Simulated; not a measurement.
ZnTe (F-43m), PBEsol with spin-orbit coupling, rigid bands: band gap 0.96 eV, N_c = 6.11e17 cm⁻³ and N_v = 1.49e19 cm⁻³ at 300 K, conductivity masses of 0.0865 mₑ (electrons) and 0.459 mₑ (holes). Take k_BT = 0.02585 eV.

Q: Find the intrinsic carrier density and the intrinsic Fermi level.

A: n_i = √(N_c N_v) exp(−E_g/2k_BT) = 3.02e18 × exp(−18.57) = 2.6e10 cm⁻³. The level lies (k_BT/2) ln(N_v/N_c) = 41 meV from mid-gap (positive towards the conduction band). Each 0.1 eV added to the gap lowers n_i by a factor of 6.9.

Q: What thermal injection velocity √(2k_BT/πm) limits a ballistic channel?

A: 1.83e7 cm/s for electrons and 7.94e6 cm/s for holes, a ratio of √(m_h/m_e) = 2.30, for dilute carriers.

Q: What built-in voltage has an abrupt junction with N_A = 1e16 and N_D = 1e17 cm⁻³, all dopants ionised?

A: V_bi = E_g/e − (k_BT/e) ln(N_c N_v/(N_A N_D)) = 0.96 − 0.02585 × 9.12 = 0.72 V. It follows the computed gap one for one.

Rigid, parabolic bands with the computed gap; masses take one relaxation time for all states.
